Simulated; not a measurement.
Consider these faces of rhombohedral Bi, relaxed from ideal cuts in 1x1 cells: (0001), (10-11), (11-20).

Computed with PBE with D3(BJ) dispersion (plane waves to 420 eV, PAW).

Question: Rank these by surface energy (lowest first), as PBE with D3(BJ) dispersion gives it.

Answer: (0001) (0.42 J/m²), (10-11) (0.49 J/m²), (11-20) (0.57 J/m²)
